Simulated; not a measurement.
A stack in vacuum: 2 layers of InSe, started at antiparallel, no shift (facing atoms over hollows or bridges).

Levels used, each named beside its values: PBE+D3(BJ) (plane waves to 420 eV, PAW); PBE (plane waves to 420 eV, PAW); r2SCAN (plane waves to 500 eV, PAW); PBE+D3(BJ) with spin-orbit coupling (plane waves to 420 eV, PAW); HSE06 (plane waves to 420 eV, PAW). Geometries and values that name no level are of the first. Values not marked SOC have no spin–orbit coupling; PBE gaps are too small against experiment. Its k-point mesh 9×9×1, Fermi–Dirac width 0.01 eV. HSE06 ran on meshes of its own (6×6×1); its edges and gaps are taken over the mesh and over extra points off it, mostly where PBE has its edges. A dipole correction is on.

Problem. Predict its spacing, binding and gap.

Solution. 
* **gap between facing atomic planes**: 3.02 Å
* **step of the vacuum level across the stack (top less bottom)**: 0.00 eV
* **interaction energy of the frozen layers**: -18.5 meV/Å²
* **interaction energy without the D3 term at this geometry**: +2.6 meV/Å²
* **interaction energy at r2SCAN, without a dispersion term, at this geometry**: -2.4 meV/Å²
* **r2SCAN gap over the mesh and listed points off it**: 1.48 eV
* **spacing and interaction energy when relaxed at plain PBE (a flat surface, so the spacing is loose)**: 4.0 Å and -0.7 meV/Å²
* **PBE gap over the mesh and listed points off it**: 1.08 eV, indirect (lowest direct gap 1.14 eV)
* **valence and conduction edges under the vacuum level of the lower face**: 5.66 and 4.58 eV
* **HSE06 gap at the same geometry**: 1.81 eV
* **PBE+SOC gap at the same geometry**: 1.06 eV
